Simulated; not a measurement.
We look at the formation energy of BC7 (P-43m) from the elements. Reaction: B (R-3m) + 7 C (graphite) → BC7 (P-43m). The sign is products less reactants. The value is per atom of the solid.

BC7 (P-43m), 8 atoms in the cell; this is a structure built by hand that this text hasn't matched to a measured one, k-point mesh 10×10×10 on the run's own vectors.
```
CELL_PARAMETERS angstrom
      3.60337     0.00000     0.00000
      0.00000     3.60337     0.00000
      0.00000     0.00000     3.60337
ATOMIC_POSITIONS crystal
  C  0.50000 0.00000 0.00000
  C  0.75478 0.24522 0.24522
  B  0.50000 0.50000 0.50000
  C  0.75478 0.75478 0.75478
  C  0.00000 0.00000 0.50000
  C  0.24522 0.24522 0.75478
  C  0.00000 0.50000 0.00000
  C  0.24522 0.75478 0.24522
```

B (R-3m), 12 atoms in the cell, k-point mesh 8×8×8 on the run's own vectors. Conventional cell: a = b = 4.8609 Å, c = 12.4623 Å, α = β = 90.00°, γ = 120.00°.

C (graphite, P6₃/mmc), 4 atoms in the cell, k-point mesh 18×18×6 on the run's own vectors. Conventional cell: a = 2.4650 Å, b = 2.4650 Å, c = 6.7419 Å, α = 90.00°, β = 90.00°, γ = 120.00°.

Plane-wave PAW calculations with the program, its default PAW set, cutoff 420 eV, 500 eV for r2SCAN. The structures are at rest with PBE+D3(BJ); other levels are single points on them. Neutral cells; Fermi-Dirac smearing of at most 0.05 eV in the solids, energies taken to zero width. The lattices are those relaxed with PBE+D3(BJ), so at other levels the solids can be strained, which adds to the spread. A dispersion term (D3(BJ), or D4 for r2SCAN) was computed beside these levels and is taken off wherever the name lacks it. Nuclei at rest; no vibrational terms. Cells are local rest points, mostly with their start's symmetry.

**Question.** Give the value at the level r2SCAN+D4.

**Answer.** 0.24 eV/atom, for B (R-3m) + 7 C (graphite) → BC7 (P-43m).

**Question.** How does the value move with the functional?

**Answer.** 
| Method | value (eV/atom) | less r2SCAN+D4 |
|---|---|---|
| PBE | 0.25 | 0.01 |
| PBE+D3(BJ) | 0.22 | -0.02 |

The levels shown span 0.03 eV/atom, from PBE+D3(BJ) (0.22) to PBE (0.25).
